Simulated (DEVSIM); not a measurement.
Structure: Pd/Al2O3/p-In0.53Ga0.47As capacitor, at 250 K.

Layer 1 from the left is Al2O3, thickness (nm) 13.0. Layer 2 from the left is In0.53Ga0.47As, thickness (nm) 1400, Na (cm⁻³) 1.6e17.

Metal gate on the left, work function 5.2 eV. Fixed charge at the semiconductor interface 4.2e10 cm⁻² (in units of +e); interface traps 1e12 cm⁻² eV⁻¹, uniform in energy, neutral level at 0.7 of the gap above the valence band.

The device is made up for the run: typed textbook-type constants, with dimensions and the other settings drawn at random. Values at 300 K; Nc and Nv go as T^1.5, mobilities as T to minus their exponent, the gap by Varshni's rule with the affinity fixed.

Al2O3: gap (eV) 6.8, affinity (eV) 1.35, permittivity 9. In0.53Ga0.47As: gap (eV) 0.74, affinity (eV) 4.51, permittivity 13.9, Nc (cm⁻³) 2.1e17, Nv (cm⁻³) 7.7e18, Varshni α (eV/K) 0.00035, Varshni β (K) 190.

Model (solved in DEVSIM): 1D Poisson equation in equilibrium, Boltzmann statistics, complete ionisation; no quantum confinement or tunnelling. Metal contacts follow the ideal Schottky-Mott rule: no Fermi-level pinning, no interface dipoles.

Q: What does the simulation give for the minimum of the low-frequency capacitance, the flat-band voltage?

A: minimum of the low-frequency capacitance 0.215 μF/cm²; flat-band voltage -0.12 V.
